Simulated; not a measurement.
**HfS3 (space group P2_1/m, No. 11; a cell from a computed database, its experimental status unchecked; layered, stacked along the Cartesian z axis)**

Space group P2₁/m (No. 11); a = 5.054 Å, b = 3.580 Å, c = 8.901 Å, α = γ = 90.00°, β = 97.12°

```tsv
atom	site	symmetry	x	y	z
Hf	2e	m	0.7161	0.2500	0.3436
S	2e	m	0.1186	0.2500	0.8340
S	2e	m	0.2378	0.2500	0.4454
S	2e	m	0.4675	0.7500	0.1701
```

Calculations: DFT with PBE-D3(BJ), PAW potentials and a 420 eV plane-wave cutoff, no spin-orbit coupling. Γ-centred 7×9×4 mesh, Fermi–Dirac width 0.05 eV.

The volume per atom is 19.97 Å³. The density comes out as 5.71 g/cm³ and the band gap comes out as 1.03 eV, indirect, Y₂–Γ (60 % along) → B. The lowest conduction-band minima above the VBM comes out as B (0, 0, 1/2) 1.03 eV; Y₂ (1/2, 0, 0) 1.13 eV; A (1/2, 0, 1/2) 1.16 eV and the total energy is -4608.413 eV/atom (σ→0; compares only within this code and set-up).

With Hf present, leaving out spin-orbit coupling can change the band edges. Whether these cells are dynamically stable was not tested.
